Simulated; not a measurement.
A structure of (Ba,Sr)TiO3 alloy cell BaSrTi2O6 (tetragonal polar perovskite start) off equilibrium:

```yaml
crystal:
  lattice:
    - [3.95776, 3.95909, 4.12171]
    - [-3.95806, 3.95822, -4.12061]
    - [-3.95966, 3.95939, 4.12320]
  atoms:
    - { symbol: Ti, position: [0.49979, 0.46653, 0.53406] }
    - { symbol: Ti, position: [0.49978, 0.96652, 0.03407] }
    - { symbol: Ti, position: [0.99981, 0.46660, 0.03408] }
    - { symbol: Ti, position: [0.99981, 0.96660, 0.53408] }
    - { symbol: Sr, position: [0.99980, 0.46482, 0.53625] }
    - { symbol: Sr, position: [0.99980, 0.96483, 0.03625] }
    - { symbol: Ba, position: [0.49993, 0.47351, 0.02686] }
    - { symbol: Ba, position: [0.49993, 0.97351, 0.52686] }
    - { symbol: O, position: [0.24707, 0.48513, 0.76139] }
    - { symbol: O, position: [0.24707, 0.98514, 0.26137] }
    - { symbol: O, position: [0.75310, 0.49111, 0.26142] }
    - { symbol: O, position: [0.75310, 0.99109, 0.76143] }
    - { symbol: O, position: [0.24714, 0.23810, 0.51444] }
    - { symbol: O, position: [0.24714, 0.73812, 0.01442] }
    - { symbol: O, position: [0.75316, 0.23820, 0.00831] }
    - { symbol: O, position: [0.75316, 0.73822, 0.50829] }
    - { symbol: O, position: [0.50022, 0.24311, 0.75682] }
    - { symbol: O, position: [0.50015, 0.74307, 0.25685] }
    - { symbol: O, position: [0.00002, 0.24271, 0.25658] }
    - { symbol: O, position: [0.00002, 0.74269, 0.75656] }
```

Calculation: PBE (plane waves to 420 eV, PAW). No spin–orbit coupling; the runs are not spin-polarised. Its k-point mesh 4×4×4, Fermi–Dirac width 0.01 eV.

Task: What forces act on the atoms (eV/Å, in the order given), and what is the pressure?

Result: 
```csv
atom,Fx,Fy,Fz
Ti1,-0.008,0.007,0.177
Ti2,-0.008,0.008,0.177
Ti3,-0.009,0.005,0.177
Ti4,-0.009,0.005,0.178
Sr5,0.007,-0.006,0.002
Sr6,0.007,-0.007,0.002
Ba7,0.003,-0.003,-0.051
Ba8,0.003,-0.003,-0.051
O9,0.011,0.015,-0.010
O10,0.011,0.015,-0.010
O11,0.009,-0.011,-0.012
O12,0.009,-0.011,-0.012
O13,0.011,-0.005,-0.013
O14,0.011,-0.005,-0.013
O15,-0.015,-0.006,-0.009
O16,-0.015,-0.006,-0.009
O17,-0.002,-0.002,-0.132
O18,-0.002,-0.001,-0.131
O19,-0.005,0.006,-0.130
O20,-0.006,0.006,-0.130
```

Pressure: -1.19 GPa.
